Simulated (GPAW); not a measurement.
Worked example: self-consistent single point of Pt3Ti (P1, 4 atoms in the cell) in GPAW

Computed with PBE, GPAW PAW datasets PBE (gpaw-data 1.0.1) (plane waves; GPAW).

Input as run:

```python
from ase import Atoms
from ase.units import GPa
from gpaw import GPAW

atoms = Atoms(['Ti', 'Pt', 'Pt', 'Pt'],
              cell=[[3.920000, 0.000000, 0.000000],
                    [0.000000, 3.920000, 0.000000],
                    [0.000000, 0.000000, 3.920000]],
              positions=[[-0.024688, 0.053873, 0.050188],
                         [0.040066, 1.914928, 1.928785],
                         [1.914371, 0.040164, 1.931850],
                         [1.990251, 1.911035, 0.009177]],
              pbc=True)

calc = GPAW(mode={'name': 'pw', 'ecut': 850},
            xc='PBE',
            kpts=(5, 5, 5),
            occupations={'name': 'methfessel-paxton', 'width': 0.1, 'order': 0},
            nbands=-12,
            convergence={'density': 1e-05},
            symmetry={'symmorphic': False, 'tolerance': 0.0005},
            maxiter=120,
            txt='-')

atoms.calc = calc

energy = atoms.get_potential_energy()
print('Energy (eV):', round(energy, 6))
forces = atoms.get_forces()
print('Forces (eV/Ang):')
print(forces.round(5))
stress = atoms.get_stress()
print('Stress (GPa, Voigt):', (stress / GPa).round(4))
```

Log, with long lists cut:

```
Input parameters:
  convergence: {density: 1e-05}
  kpts: [5 5 5]
  maxiter: 120
  mode: {ecut: 850,
         name: pw}
  nbands: -12
  occupations: {name: methfessel-paxton,
                order: 0,
                width: 0.1}
  symmetry: {symmorphic: False,
             tolerance: 0.0005}
  xc: PBE

species:
  Ti:
    name: Titanium
    Z: 22.0
    valence: 12
    core: 10
    charge: 0.0
    file: Ti.PBE.gz

    # Using partial waves for Ti as LCAO basis

  Pt:
    name: Platinum
    Z: 78.0
    valence: 16
    core: 62
    charge: 0.0
    file: Pt.PBE.gz

    # Using partial waves for Pt as LCAO basis

Reference energy: -1524350.102584  # eV

Spin-paired calculation

Convergence criteria:
 Maximum [total energy] change in last 3 cyles: 0.0005 eV / valence electron
 Maximum integral of absolute [dens]ity change: 1e-05 electrons / valence electron
 Maximum integral of absolute [eigenst]ate change: 4e-08 eV^2 / valence electron
 Maximum number of scf [iter]ations: 120

Symmetries present (total): 1
Symmetries with fractional translations: 0
125 k-points: 5 x 5 x 5 Monkhorst-Pack grid
63 k-points in the irreducible part of the Brillouin zone
       k-points in crystal coordinates                weights
   0:     0.00000000    0.00000000    0.00000000          1/125
   1:     0.00000000    0.00000000    0.20000000          2/125
   2:     0.00000000    0.00000000    0.40000000          2/125
   [... 7 lines left out ...]
          ...
  62:     0.40000000    0.40000000    0.40000000          2/125

Wave functions: Plane wave expansion
  Cutoff energy: 850.000 eV
  Number of coefficients (min, max): 3379, 3407
  Pulay-stress correction: 0.000000 eV/Ang^3 (de/decut=0.000000)

Occupation numbers: Methfessel-Paxton:
  width: 0.1000  # eV
  order: 0

Eigensolver

Densities:
  Coarse grid: 27*27*27 grid
  Fine grid: 54*54*54 grid
  Total Charge: 0.000000

Density mixing:
  Method: separate
  Backend: pulay
  Linear mixing parameter: 0.05
  old densities: 5
  Damping of long wavelength oscillations: 50

Hamiltonian:
  XC and Coulomb potentials evaluated on a 54*54*54 grid
  External potential:
    NoExternalPotential

XC parameters: PBE with 2 nearest neighbor stencil

Number of atoms: 4
Number of atomic orbitals: 49
Number of bands in calculation: 42
Number of valence electrons: 60
Bands to converge: occupied

Density initialized from atomic densities
  42 bands from LCAO basis set

Atomic positions and initial magnetic moments

Positions:
   0 Ti    -0.024688    0.053873    0.050188    ( 0.0000,  0.0000,  0.0000)
   1 Pt     0.040066    1.914928    1.928785    ( 0.0000,  0.0000,  0.0000)
   2 Pt     1.914371    0.040164    1.931850    ( 0.0000,  0.0000,  0.0000)
   3 Pt     1.990251    1.911035    0.009177    ( 0.0000,  0.0000,  0.0000)

Unit cell:
           periodic     x           y           z      points  spacing
  1. axis:    yes    3.920000    0.000000    0.000000    27     0.1452
  2. axis:    yes    0.000000    3.920000    0.000000    27     0.1452
  3. axis:    yes    0.000000    0.000000    3.920000    27     0.1452

  Lengths:   3.920000   3.920000   3.920000
  Angles:   90.000000  90.000000  90.000000

Effective grid spacing dv^(1/3) = 0.1452

     iter     time        total  log10-change:
                         energy   eigst   dens
iter:   1 --:--:--   -31.992205
iter:   2 --:--:--   -30.975910   -1.37  -1.30
iter:   3 --:--:--   -30.427819   -2.38  -1.40
iter:   4 --:--:--   -29.397058   -1.36  -1.47
iter:   5 --:--:--   -29.270068   -2.41  -1.94
iter:   6 --:--:--   -29.248128   -3.47  -2.14
iter:   7 --:--:--   -29.334456   -2.66  -2.22
iter:   8 --:--:--   -29.238913   -2.85  -2.22
iter:   9 --:--:--   -29.238221   -4.27  -2.88
iter:  10 --:--:--   -29.237923c  -4.80  -2.90
iter:  11 --:--:--   -29.238195c  -4.43  -3.05
iter:  12 --:--:--   -29.238216c  -5.23  -3.20
iter:  13 --:--:--   -29.237893c  -5.23  -3.41
iter:  14 --:--:--   -29.237831c  -5.60  -3.60
iter:  15 --:--:--   -29.237846c  -5.42  -3.61
iter:  16 --:--:--   -29.237840c  -6.49  -3.74
iter:  17 --:--:--   -29.237812c  -5.68  -3.79
iter:  18 --:--:--   -29.237813c  -7.16  -4.30
iter:  19 --:--:--   -29.237815c  -7.75c -4.34
iter:  20 --:--:--   -29.237814c  -7.34  -4.45
iter:  21 --:--:--   -29.237813c  -8.17c -4.72
iter:  22 --:--:--   -29.237813c  -8.51c -4.78
iter:  23 --:--:--   -29.237812c  -8.69c -4.85
iter:  24 --:--:--   -29.237812c  -8.40c -4.88
iter:  25 --:--:--   -29.237811c  -8.52c -4.91
iter:  26 --:--:--   -29.237811c  -8.79c -5.06c

Converged after 26 iterations.

Dipole moment: (-0.429646, -2.131043, -1.306996) |e|*Ang

Energy contributions relative to reference atoms: (reference = -1524350.102584)

Kinetic:         -7.014359
Potential:       -0.366341
External:        +0.000000
XC:             -20.414449
Entropy (-ST):   -0.007253
Local:           -1.439035
SIC:             +0.000000
--------------------------
Free energy:    -29.241438
Extrapolated:   -29.237811

Showing only first 2 kpts
 Kpt  Band  Eigenvalues  Occupancy
  0    28     12.24364    1.29364
  0    29     13.44616    0.00000
  0    30     13.52933    0.00000
  0    31     13.96609    0.00000

  1    28     11.78495    2.00000
  1    29     12.21370    1.57638
  1    30     13.07662    0.00000
  1    31     13.16779    0.00000

Fermi level: 12.27028

No gap
No difference between direct/indirect transitions
Energy (eV): -29.237811

Forces in eV/Ang:
  0 Ti    0.12541   -0.41997   -0.35619
  1 Pt   -0.74369    0.82916    0.42280
  2 Pt    0.64709   -1.22445    0.41932
  3 Pt   -0.02860    0.81463   -0.48647

Stress tensor:
    -0.045494     0.007798     0.000475
     0.007798    -0.046669    -0.000175
     0.000475    -0.000175    -0.040983
Stress (GPa, Voigt): [-7.289  -7.4772 -6.5663 -0.0281  0.0761  1.2494]
```

The run converged in 26 iterations. GPAW prints stress with tension positive.

The starting cell has typed, rounded lattice constants, without a prior relaxation at this level. Its atoms were displaced at random from the sites of space group no. 221. Spin-orbit coupling is off. Spin polarisation is off. With a pressure of about 7 GPa the cell is away from its equilibrium volume at this level. Forces in this geometry exceed 1 eV/Å.

Cost on one core of a shared machine: roughly 3 min.
